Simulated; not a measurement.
Step by step: energy of one form of H4C5 over another

Consider the energy of one form of H4C5 over another. The value is E(A) − E(B), in meV per atom.

A: H4C5 (Cmce), a packing of naphthalene molecules (C10H8), 36 atoms in the primitive cell, half the conventional one; this is a structure built by hand that this text hasn't matched to a measured one. It was relaxed from a symmetric start and kept that symmetry, and whether it is a true minimum wasn't tested. Conventional cell: a = 9.660 Å, b = 6.606 Å, c = 11.419 Å, α = β = γ = 90.00°.

B: H4C5 (P2₁/c), naphthalene molecules in the packing of ordinary solid naphthalene, 36 atoms in the cell. Conventional cell: a = 7.867 Å, b = 5.901 Å, c = 8.062 Å, α = 90.00°, β = 114.66°, γ = 90.00°.

Setting: static, neutral cells (PAW) whose structures rest at the PBE+D3(BJ) level. The program runs with its default PAW set. Other levels take these structures. The lattices are those relaxed with PBE+D3(BJ), so at other levels the solids can be strained, which adds to the spread. Larger cells are relaxed from a start prepared with the learned potential CHGNet, on a coarser mesh till forces fall under 0.03 eV/Å, which some starts already meet.

Total energies of the cells in eV, at zero smearing width. They compare only within one column; the weights balance every element.

```json
[
 {"cell": "A: H4C5 (Cmce)", "atoms": "36", "weight": "+1", "PBE+D3(BJ)": "-5275.94021", "PBEsol": "-5183.69429"},
 {"cell": "B: H4C5 (P2₁/c)", "atoms": "36", "weight": "−1", "PBE+D3(BJ)": "-5276.12564", "PBEsol": "-5183.75361"}
]
```

PBE+D3(BJ): (-5275.94021) − (-5276.12564) = 0.185 eV; dividing by 36 atoms gives 5 meV/atom.

PBEsol, run without a dispersion term: (-5183.69429) − (-5183.75361) = 0.059 eV; dividing by 36 atoms gives 2 meV/atom.

What follows from the PBE+D3(BJ) value: Against the thermal energy at 300 K, k_BT = 25.9 meV, the difference of 5.2 meV per atom is 0.20 k_BT. To turn the order at 300 K, the higher one would need 0.20 k_B per atom more entropy.
